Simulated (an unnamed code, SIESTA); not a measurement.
# LaAl2BRu2 (P4/mmm, 6 atoms in the cell) computed with different codes at matched settings

Self-consistent single point.

```yaml
crystal:
  lattice:
    - [4.22935, 0.00000, 0.00000]
    - [0.00000, 4.22935, 0.00000]
    - [0.00000, 0.00000, 5.67992]
  atoms:
    - { symbol: La, position: [0.00000, 0.00000, 0.50000] }
    - { symbol: Al, position: [0.50000, 0.50000, 0.74577] }
    - { symbol: Al, position: [0.50000, 0.50000, 0.25423] }
    - { symbol: B, position: [0.00000, 0.00000, 0.00000] }
    - { symbol: Ru, position: [0.50000, 0.00000, 0.00000] }
    - { symbol: Ru, position: [0.00000, 0.50000, 0.00000] }
```

Shared settings, as the unnamed code writes them: kpoints.mp_grid.grid = 5 5 4; magnetization.spin_orbit = true; scf.occupations.method = gaussian; scf.occupations.width = 0.0037 Ry. Potentials and cutoffs stand in the table.

```csv
code,model,pressure without Pulay correction (GPa),largest force (eV/Å),cutoff
unnamed code,"PBEsol with spin-orbit coupling, PAW files made with PBE",-4.62,0.143,30.9 Ry
SIESTA,"GGA PBEsol with spin-orbit coupling, numerical atomic orbitals DZP, PseudoDojo PBEsol fully relativistic norm-conserving potentials (rewritten from UPF to PSML)",–,0.083,grid 350 Ry
```

A dash marks a value that a program does not give, or that is left out as unsure.

The spread over the programs that give each value: largest force within 0.060 eV/Å.

SIESTA uses small atom-centred bases, whose incompleteness enters pressures, forces and empty levels differently from a plane-wave cutoff.

The starting cell comes from a database of computed structures (which also holds hypothetical and non-ambient phases and stackings), without a prior relaxation at this level.

Keys are those of the unnamed code.
